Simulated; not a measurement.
PbSnO3 (Pm-3m, No. 221; start mp-978952) was calculated with G0W0@PBEsol (plane waves, hard PAW, contour deformation).

The same calculation (at the PBEsol cell, 13.510 Å³/atom) with different numerical settings; throughout: k mesh 2×2×2:

```
run  response cutoff (eV)  empty bands  quasiparticle gap on the mesh (eV)  quasiparticle gap at Γ (eV)   rough time
---  --------------------  -----------  ----------------------------------  ---------------------------  -----------
1                     100          282                               2.367                        3.561    50 core-s
2                     150          518                               2.445                        3.608   100 core-s
3                     200          797                               2.491                        3.635   5 core-min
4                     250         1114                               2.526                        3.654  10 core-min
5                     300         1464                                   ?                            ?  20 core-min
```

Problem. What belongs in the gaps?

Solution. 
- 5, quasiparticle gap on the mesh (eV): 2.549
- 5, quasiparticle gap at Γ (eV): 3.669

In the column quasiparticle gap on the mesh (eV) the first row differs from the last by -0.182 and the next to last by -0.023.

The last row is no converged limit: other settings stay fixed.

Spin–orbit coupling is not included.

Note: filled d or f shells below the valence bands can shift G0W0 gaps through exchange with them, which wasn't tested here.

A start named mp-… is a Materials Project structure, which can be a computed phase never made.

The program is a code for electronic structure.
